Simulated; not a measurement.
## SrCl2: pressure series

The parent structure is SrCl2 in the fluorite structure (space group Fm-3m, No. 225; a = 6.908 Å).

Cell and atoms are relaxed at each pressure.

Level of theory: PBEsol (PAW, no spin-orbit coupling).

Computed cases, in order: pressure −2 GPa; pressure −1 GPa; 0 GPa (base); pressure 0.3 GPa; pressure 0.7 GPa; pressure 1.5 GPa; pressure 3 GPa; pressure 5 GPa; pressure 7.5 GPa; pressure 10 GPa.

Question: Between which two neighbouring cases does the gap turn between direct and indirect?

Answer: Between pressure 0.7 GPa (5.32 eV, indirect, X → Γ) and pressure 1.5 GPa (5.31 eV, direct at X). The whole series: pressure −2 GPa: 5.03 eV, indirect, X → Γ; pressure −1 GPa: 5.15 eV, indirect, X → Γ; 0 GPa (base): 5.25 eV, indirect, X → Γ; pressure 0.3 GPa: 5.28 eV, indirect, X → Γ; pressure 0.7 GPa: 5.32 eV, indirect, X → Γ; pressure 1.5 GPa: 5.31 eV, direct at X; pressure 3 GPa: 5.28 eV, direct at X; pressure 5 GPa: 5.23 eV, direct at X; pressure 7.5 GPa: 5.18 eV, direct at X; pressure 10 GPa: 5.13 eV, direct at X.

Load acts through the strain it causes; cell and atoms are relaxed under it. No phonon test of stability was made. No other phases were tried under pressure.
